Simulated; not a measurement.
The parent structure is ZnSe in the zinc blende structure (space group F-43m, No. 216; a = 5.7330 Å).

(Cell as relaxed with PBE.)

Levels (PAW, earlier PAW set): PBE (420 eV, without spin-orbit coupling); PBEsol (420 eV, no spin-orbit coupling).

Each level relaxes its own structure.

```tsv
base	PBE	PBEsol
volume per atom	23.55 Å³	22.35 Å³
lattice parameter a	10.834 bohr	10.646 bohr
band gap	1.15 eV	1.23 eV
```

One thing is altered: full substitution Se → W; the structure is relaxed again.

```csv
quantity,PBE,PBEsol
lattice parameter a,10.564 bohr,?
band gap,zero,?
```

### Question
Given the PBE results, estimate those of PBEsol.

### Answer

- lattice parameter a, PBEsol: 10.401 bohr
- band gap, PBEsol: zero

PBE's lattice parameter a lies 0.163 bohr above PBEsol's (1.6 %); the two agree on the band gap. Neither level is exact; PBEsol is the comparison here, not a measurement.

No phonon test of stability was made. As relaxed here, ZnW is a hypothetical phase, not in the database extracts checked. All final runs are without spin polarisation.
